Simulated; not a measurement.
Report: rocksalt CaO (Fm-3m), biaxial stress in the (111) plane

Cell and atoms are relaxed with PBEsol to each stress (compression positive); bands and masses by PBE, rigid bands (plane waves, PAW, scalar-relativistic). Strains are changes of length against the unloaded cell.

Space group Fm-3m (No. 225); a = 4.767 Å, b = 4.767 Å, c = 4.767 Å, α = 90.00°, β = 90.00°, γ = 90.00°

| atom | site | symmetry | x | y | z |
|---|---|---|---|---|---|
| Ca | 4a | m-3m | 0.0000 | 0.0000 | 0.0000 |
| O | 4b | m-3m | 0.5000 | 0.5000 | 0.5000 |
(The calculation used a cell of 2 atoms; values per cell refer to that cell.)

```tsv
stress (GPa)	strain [111] (%)	strain [1−10] (%)	gap (eV)	mean mₑ*
-8.80	-2.45	4.13	3.500	0.59
-4.40	-1.12	1.91	3.586	0.58
-2.20	-0.54	0.92	3.619	0.57
0	0	0	3.648	0.57
2.20	0.51	-0.87	3.627	0.56
4.40	0.99	-1.70	3.602	0.56
6.60	1.45	-2.48	3.573	0.56
```

[111] is the normal of the loaded plane; [11−2] strains as [1−10]. Masses are conductivity masses at 300 K in electron masses, harmonic means over x, y and z.

### Question
From the two loads next to zero, find the biaxial modulus and the ratio of out-of-plane to in-plane strain.

### Answer
Between -2.20 and 2.20 GPa the strain along [1−10] changes by -1.79 % and that along [111] by 1.05 %. The modulus is 4.40/0.0179 = 250 GPa and the ratio of the strains 0.59 (PBEsol, atoms relaxed).

### Question
Is the response still linear at the largest tension?

### Answer
The modulus predicts 3.58 % at -8.80 GPa; the table has 4.13 %, so the crystal is softer there.

### Question
How fast does the gap move on either side of zero load?

### Answer
Under tension, (3.586 − 3.648) eV over -4.40 GPa = 14 meV/GPa, or about -3.2 eV per unit strain; under compression, (3.602 − 3.648) eV over 4.40 GPa = -10 meV/GPa, or about 2.7 eV per unit strain. The two slopes part by 24 meV/GPa; gaps are resolved to about 0.01 eV, which allows 5 meV/GPa, so they differ, even in sign: the gap has a turning point near zero load.

Masses are those of dilute carriers in rigid bands with one relaxation time, without polarons. Third decimals of gaps are kept for the arithmetic. Spin-orbit coupling is left out; it splits the top of the valence band and so changes the gap and its response. Every relaxation keeps the rocksalt phase (space group R-3m under this load), so a transition, a distortion that breaks the symmetry or fracture can't show.
